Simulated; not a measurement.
Starting structure for a constructed model of the (111)B surface of 3C silicon carbide, C-terminated, (√3x√3)R30° B adatom at T4 (bottom of the slab: 3 H on 3 bottom sites).

```yaml
crystal:
  lattice:
    - [4.64569, 2.68219, 0.00000]
    - [-4.64569, 2.68219, 0.00000]
    - [0.00000, 0.00000, 27.50000]
  atoms:
    - { symbol: Si, position: [0.00000, 0.33333, 0.35170] }
    - { symbol: Si, position: [0.33333, 0.00000, 0.35170] }
    - { symbol: Si, position: [0.66667, 0.66667, 0.35170] }
    - { symbol: C, position: [0.00000, 0.66667, 0.37469] }
    - { symbol: C, position: [0.33333, 0.33333, 0.37469] }
    - { symbol: C, position: [0.66667, 0.00000, 0.37469] }
    - { symbol: Si, position: [0.00000, 0.66667, 0.44366] }
    - { symbol: Si, position: [0.33333, 0.33333, 0.44366] }
    - { symbol: Si, position: [0.66667, 0.00000, 0.44366] }
    - { symbol: C, position: [0.00000, 0.00000, 0.46665] }
    - { symbol: C, position: [0.33333, 0.66667, 0.46665] }
    - { symbol: C, position: [0.66667, 0.33333, 0.46665] }
    - { symbol: Si, position: [0.00000, 0.00000, 0.53561] }
    - { symbol: Si, position: [0.33333, 0.66667, 0.53561] }
    - { symbol: Si, position: [0.66667, 0.33333, 0.53561] }
    - { symbol: C, position: [0.00000, 0.33333, 0.55860] }
    - { symbol: C, position: [0.33333, 0.00000, 0.55860] }
    - { symbol: C, position: [0.66667, 0.66667, 0.55860] }
    - { symbol: Si, position: [0.00000, 0.33333, 0.62757] }
    - { symbol: Si, position: [0.33333, 0.00000, 0.62757] }
    - { symbol: Si, position: [0.66667, 0.66667, 0.62757] }
    - { symbol: C, position: [0.00000, 0.66667, 0.65056] }
    - { symbol: C, position: [0.33333, 0.33333, 0.65056] }
    - { symbol: C, position: [0.66667, 0.00000, 0.65056] }
    - { symbol: H, position: [0.00000, 0.33333, 0.29788] }
    - { symbol: H, position: [0.33333, 0.00000, 0.29788] }
    - { symbol: H, position: [0.66667, 0.66667, 0.29788] }
    - { symbol: B, position: [0.00000, 0.33333, 0.70212] }
```

Method: PBE (plane waves to 420 eV, PAW).

Model: 28-atom slab, 11.1 Å thick at the start with caps and adatoms (thin: gaps and levels are the slab's own), 6x6x1 mesh, Fermi-Dirac 0.025 eV, dipole correction, 6 atoms held, the rest relaxed; symmetry of the start imposed; no spin, no spin-orbit, no U. Held atoms (counted from 1): 1, 2, 3, 4, 5, 6.

Question: Which atoms move most when this structure relaxes, how far, and what energy is gained?

Answer: the energy falls by 3.21 eV; 3 B–C bonds formed. In PBE it lies 0.26 eV a 1x1 cell over the lowest computed structure of the same composition ((√3x√3)R30° B adatom at H3). Moves over a fifth of the largest (Å, atoms counted from 1):

```json
[
 {"atom": "B28", "Δx": "0.00", "Δy": "0.00", "Δz": "-0.60"},
 {"atom": "Si19", "Δx": "0.00", "Δy": "0.00", "Δz": "-0.40"},
 {"atom": "Si20", "Δx": "0.00", "Δy": "0.00", "Δz": "0.28"},
 {"atom": "Si21", "Δx": "0.00", "Δy": "0.00", "Δz": "0.28"},
 {"atom": "C22", "Δx": "0.20", "Δy": "-0.12", "Δz": "0.11"},
 {"atom": "C23", "Δx": "-0.20", "Δy": "-0.12", "Δz": "0.11"},
 {"atom": "C24", "Δx": "0.00", "Δy": "0.23", "Δz": "0.11"},
 {"atom": "C16", "Δx": "0.00", "Δy": "0.00", "Δz": "-0.25"}
]
```

Path of the relaxation:

| step | E − E_final (eV) |
|---|---|
| 1 | 3.206 |
| 2 | 1.821 |
| 3 | 0.727 |
| 4 | 0.041 |
| 5 | 0.008 |
| 6 | 0.000 |
| 7 | 0.000 |
| 8 | 0.000 |
